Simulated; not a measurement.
The program is run on ZrN (Fm-3m, 2 atoms in the cell), and the run fails. The aim is a self-consistent single point with DFT, PBE, plane waves, PAW files.

Cell that was meant: a = 3.2777 Å, b = 3.2777 Å, c = 3.2777 Å, α = 60.00°, β = 60.00°, γ = 60.00°.

Part of the input:

Input:
```yaml
basis:
  ecutwfc: 420.0
kpoints:
  mp_grid: { grid: [16, 16, 16], shift: [1, 1, 1] }
hamiltonian:
  xc: pbe
  pseudopotentials: { paw: { folder: ./paw }, kind: paw }
```

Log, with long lists cut:

```
Error: invalid value for `kpoints.mp_grid.shift`: each number counts steps of the mesh from Γ, half a step is 0.5 and a whole step moves no point: type 0.5 for a flag of 1, and leave whole steps out of any other number: each must be finite and in (-1, 1); got [1, 1, 1]
```

Problem. From the messages shown, name the fault and mend the input.

Solution. The fault is a mesh shift typed as a flag of 1. The shift is counted in steps of the mesh here, so half a step is 0.5; the flag 1 belongs to another code's convention. To fix it, type 0.5 for half a step, or no shift. The program stopped before any SCF iteration.

An input that runs soundly differs in these lines (not the only fix; some lines may just follow from the change or write a value another way):
```diff
-  mp_grid: { grid: [16, 16, 16], shift: [1, 1, 1] }
+  mp_grid: { grid: [16, 16, 16] }
```

With that input, the run converged in 6 iterations: free energy E − TS (on the zero of these files) -4571.3251 eV; Fermi level (on the code's own zero) 17.04 eV; pressure -6.14 GPa (DFT, PBE, plane waves, PAW files).

On the sound input: the starting cell comes from a database of computed structures (which also holds hypothetical and non-ambient phases and stackings), without a prior relaxation at this level. Its lattice was rescaled by a random factor within 2.5 % of one. With a pressure of about -6 GPa the cell is away from its equilibrium volume at this level. The program's pressure includes its estimate of the finite-basis (Pulay) stress.
